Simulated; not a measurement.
We consider SnSe (Cmcm, No. 63, 4 atoms in the cell; start mp-2168; a measured phase of this formula has another space group), described by r²SCAN (plane waves, PAW).

Numerical settings: plane-wave cutoff 500 eV, 10×10×10 k mesh, Fermi–Dirac smearing 0.05 eV, scalar-relativistic PAW data made under PBE.

Cell (relaxed at this level):

```xyz
4
Lattice="2.1357 -6.0122 0.0000 2.1357 6.0122 0.0000 0.0000 0.0000 4.2602" Properties=species:S:1:pos:R:3 pbc="T T T"
Sn     2.1357     4.4666     1.0650
Sn     2.1357    -4.4666     3.1951
Se     2.1357     1.7656     1.0650
Se     2.1357    -1.7656     3.1951
```

**Question.** Predict the band gap.

**Answer.** 
* **band gap**: 0.51 eV (on the SCF k mesh)

Note: the relaxation could not lower the start's symmetry, so the cell can be a saddle point above a distorted one; the cell has widely spaced layers and the level no dispersion term, so their spacing and the moduli can rest on weak binding.

Spin–orbit coupling is not included.

The computed numbers hold no vibrational or temperature effects.

The result took roughly 2.4 core-minutes.

A start named mp-… is a Materials Project structure, which need not be a measured phase.

The program is a first-principles code.
